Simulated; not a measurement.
Take Ta in the bcc (W type) structure (space group Im-3m, No. 229; a = 3.321 Å; relaxed with 0.1 eV smearing) as the base. Axes: x, y, z lie along the cube axes.

Calculations: plane-wave PAW DFT at the PBE level (unnamed code 420 eV), without spin-orbit coupling, earlier PAW set.

Modification: uniaxial strain ε_yy = −2.79 %, all other strain components held at zero; the atoms relax in the strained cell.

Predict the stress tensor and what it implies for the stiffness.

Stress of the strained cell less that of the base (GPa, compression positive):
```
    4.8     0.0     0.0
    0.0     7.9     0.0
    0.0     0.0     4.8
```

Then −Δσ_ii/ε with ε = -0.0279 gives secant stiffness values (nonlinear terms included at this strain): C22 ≈ 284 GPa, C12 ≈ 172 GPa and C23 ≈ 172 GPa.

As a check, the harmonic strain energy −½ V₀ Δσ:ε is 13 meV/atom; the computed energy rise is 12 meV/atom.

Whether these cells are dynamically stable was not tested. The final runs are not spin-polarised.
